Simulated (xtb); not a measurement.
xtb 6.7.1, GFN2-xTB: Co(hfac)(amdMe)2, 45 atoms. The geometry is a generated start, not checked to be a minimum at this level.

- run flags: --grad
- method: GFN2-xTB
- --acc: 1 (default)
- --etemp (K): 300 (default)
- basis functions: 129
- valence electrons: 154

Charge 0 and multiplicity 1 are set for this test and not shown to be the ground state.

One run each on 1 thread. Values of broydamp tried: 0.02, 0.05, 0.1, 0.2, 0.4 (default), 0.6, 0.8, 1.

**Question.** How does the count of SCC iterations change with broydamp, and where is it least?

**Answer.** Fewest SCC iterations, within one of each other: 0.2 with 13, 0.4 (default) with 12. The count rises to 21 at 0.02. All converge to one solution.

| broydamp | SCC iterations | end |
|---|---|---|
| 0.02 | 21 | same solution |
| 0.05 | 18 | same solution |
| 0.1 | 15 | same solution |
| 0.2 | 13 | same solution |
| 0.4 (default) | 12 | same solution |
| 0.6 | 14 | same solution |
| 0.8 | 16 | same solution |
| 1 | 17 | same solution |
